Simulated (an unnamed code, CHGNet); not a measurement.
Starting from α-mercury (Hg, R-3m, No. 166, 1 atoms in the cell), the machine-learned potential CHGNet 0.3.0 (trained on PBE and PBE+U data) gives:

```
Quantity                          Value
------------------------------  -------
equilibrium lattice constant a  4.931 Å
lattice parameter c             4.395 Å
```

Problem. What does r²SCAN in the unnamed code (plane waves, PAW) give for the same quantities?

Solution. 
- lattice constant a: 3.946 Å (shrinks by 20 %)
- lattice parameter c: 6.001 Å (goes up by 37 %)

Changes are worked out from the printed values.

Unless a cell is named, each level is at its own relaxed cell (CHGNet 0.3.0 30.85, r²SCAN 26.97 Å³/atom).

Levels without +SOC leave out spin–orbit coupling, which shifts energies and cells of such heavy elements.

Caveats: CHGNet 0.3.0 left the α-mercury structure for a flattened rhombohedral one with c shorter than a, and its cell moved over 20 % in volume from the start, so the two levels describe different structures; the relaxation could not lower the start's symmetry, so the cell can be a saddle point above a distorted one (CHGNet 0.3.0, r²SCAN). The unnamed code's density-functional and Hartree–Fock values are scalar-relativistic unless marked +SOC, with PAW data made under PBE.

The unnamed code is an electronic-structure program.
